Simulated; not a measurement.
Consider SiC in the wurtzite structure (space group P6_3mc, No. 186).

```
SiC
1.0
    3.07595     0.00000     0.00000
   -1.53798     2.66385     0.00000
    0.00000     0.00000     5.04778
Si C
2 2
Direct
  0.33333   0.66667   0.99959
  0.66667   0.33333   0.49959
  0.33333   0.66667   0.37541
  0.66667   0.33333   0.87541
```

Cartesian axes are those of the cell as printed.

Calculations: Kohn–Sham DFT with the PBEsol functional, run with PAW and 420 eV plane waves, no spin-orbit coupling.

Modification: uniaxial strain ε_zz = −2.40 %, all other strain components held at zero; the atoms relax in the strained cell.

Predict the stress tensor and what it implies for the stiffness.

Stress of the strained cell less that of the base (GPa, compression positive):
```
   1.61    0.00    0.00
   0.00    1.61    0.00
   0.00    0.00   13.62
```

Then −Δσ_ii/ε with ε = -0.0240 gives secant stiffness values (nonlinear terms included at this strain): C33 ≈ 568 GPa, C13 ≈ 67 GPa and C23 ≈ 67 GPa.

As a check, the harmonic strain energy −½ V₀ Δσ:ε is 11 meV/atom; the computed energy rise is 10 meV/atom.

No phonon test of stability was made.
